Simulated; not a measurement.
Consider a 16-atom cell of (In,Cd)(P,S) started in the zinc blende structure, site fractions In 0.500, Cd 0.500, P 0.500, S 0.500, short-range order -0.17 among the nearest mixed sites (0 is random, a negative value favours unlike neighbours), space group P1 at the end. Its start:

```yaml
crystal:
  lattice:
    - [-0.00240, 5.97877, 5.97877]
    - [5.97132, 0.00226, 5.97411]
    - [5.97350, 5.97629, 0.00009]
  atoms:
    - { symbol: Cd, position: [0.99554, 0.01302, 0.00278] }
    - { symbol: Cd, position: [0.99799, 0.00247, 0.49237] }
    - { symbol: In, position: [0.01517, 0.48607, 0.99229] }
    - { symbol: Cd, position: [0.00702, 0.49693, 0.50497] }
    - { symbol: Cd, position: [0.48887, 0.01734, 0.99566] }
    - { symbol: In, position: [0.49701, 0.01923, 0.49326] }
    - { symbol: In, position: [0.50024, 0.48782, 0.00780] }
    - { symbol: In, position: [0.48955, 0.48895, 0.50920] }
    - { symbol: P, position: [0.12451, 0.12562, 0.12511] }
    - { symbol: S, position: [0.13316, 0.12242, 0.62245] }
    - { symbol: S, position: [0.12752, 0.62194, 0.12286] }
    - { symbol: P, position: [0.12433, 0.62601, 0.62609] }
    - { symbol: P, position: [0.62513, 0.12253, 0.12645] }
    - { symbol: P, position: [0.62548, 0.12442, 0.62491] }
    - { symbol: S, position: [0.62622, 0.61923, 0.12731] }
    - { symbol: S, position: [0.62227, 0.62600, 0.62647] }
```

The mixing enthalpy is taken against the end members in the zinc blende type (which need not be the stable form of CdS), relaxed in the same cell and mesh.

All values below come from PBE (plane waves to 420 eV, PAW). Scalar-relativistic, without spin–orbit coupling; PBE gaps are too small against experiment. Its k-point mesh 4×4×4, Fermi–Dirac width 0.01 eV.

| end member | weight | volume per atom (Å³) | PBE gap (eV) |
|---|---|---|---|
| InP | 0.500 | 26.46 | 0.44 |
| CdS | 0.500 | 25.99 | 1.04 |

Question: Predict the alloy's volume, bond lengths, mixing enthalpy and gap.

Answer: The volume per atom is 26.58 Å³ and the Cd–P bonds (within 1.22 times the sum of covalent radii) comes out as 2.525 Å on average, from 2.489 to 2.554 (9). The In–S bonds (within 1.22 times the sum of covalent radii) is 2.650 Å on average, from 2.556 to 2.718 (9). The Cd–S bonds (within 1.22 times the sum of covalent radii) is 2.659 Å on average, from 2.579 to 2.729 (7) and the In–P bonds (within 1.22 times the sum of covalent radii) is 2.524 Å on average, from 2.473 to 2.547 (7). The mixing enthalpy per site of the first mixed sublattice is 167 meV. The departure of the mean lattice parameter from Vegard's line comes out as +0.5 %. The PBE gap over the mesh and listed points off it comes out as 0.09 eV and the gap bowing from this cell (PBE) is 2.6 eV.
